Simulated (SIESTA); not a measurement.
**Several settings converged on SnS2 (P-3m1, 3 atoms in the cell)**

```yaml
crystal:
  lattice:
    - [1.81587, -3.14519, 0.00000]
    - [1.81587, 3.14519, 0.00000]
    - [0.00000, 0.00000, 5.87050]
  atoms:
    - { symbol: Sn, position: [0.00000, 0.00000, 0.00000] }
    - { symbol: S, position: [0.33333, 0.66667, 0.25000] }
    - { symbol: S, position: [0.66667, 0.33333, 0.75000] }
```

Base method: GGA PBE, numerical atomic orbitals DZP, PseudoDojo PBE standard norm-conserving potentials (rewritten from UPF to PSML) in SIESTA.

Base settings: XC.functional = GGA; XC.authors = PBE; potentials = PseudoDojo PBE standard; PAO.BasisSize = DZP; PAO.EnergyShift = 0.01 Ry; MeshCutoff = 350 Ry; kgrid.MonkhorstPack = 8 8 4; OccupationFunction = FD; ElectronicTemperature = 580.23 K; MaxSCFIterations = 150.

Core times come from one kind of shared machine, to one figure; runs under 30 s give none.

**The force threshold of a relaxation**

On SnS2 (P3m1, 3 atoms in the cell): one atom moved by 0.15 angstrom.

In this ladder: MD.TypeOfRun = CG; MD.Steps = 40.

The mesh stays at the base's, so the ladder's end is converged at best in this setting alone.

Only quantities that move along the ladder and can be compared are tabulated.

```csv
MD.MaxForceTol,largest force left (eV/Å),relaxation steps,core time / last (rough)
0.2 eV/Ang,0.0338,6,0.5
0.1 eV/Ang,0.0338,6,0.7
0.05 eV/Ang,0.0338,6,0.6
0.03 eV/Ang,0.0298,9,0.9
0.02 eV/Ang,0.0200,10,0.9
0.01 eV/Ang,0.0010,15,1
0.005 eV/Ang,0.0010,15,1
0.002 eV/Ang,0.0010,15,1
0.001 eV/Ang,0.0010,15,1
```

Coarsest MD.MaxForceTol that holds the largest force left within 0.005 eV/Å of the last step, with all finer ones: 0.01 eV/Ang; the step before is off by 0.019 eV/Å.

**The size of the supercell around a displaced atom**

On SnS₂ (P-3m1, 3 atoms in the cell), and larger cells.

Steps: 1 x 1 x 1 supercell, one Sn atom moved by 0.02 angstrom along z; 2 x 1 x 1 supercell, one Sn atom moved by 0.02 angstrom along z; and so on, with the mesh thinned in proportion.

Only quantities that move along the ladder and can be compared are tabulated.

```csv
atoms,largest change of a force by the displacement (eV/Å)
3,0.3889
6,0.2811
12,0.2225
24,0.2255
```

Smallest size that holds the largest change of a force by the displacement within 0.005 eV/Å: not settled: the last two steps still differ by 0.0030 eV/Å, over half the tolerance, so the ladder does not show it.

On the base run: the starting cell has typed, rounded lattice constants, without a prior relaxation at this level. Its lattice was rescaled by up to half a per cent. Values carry the incompleteness of an atom-centred basis. In the base run, with a pressure of about 7 GPa the cell is away from its equilibrium volume at this level.
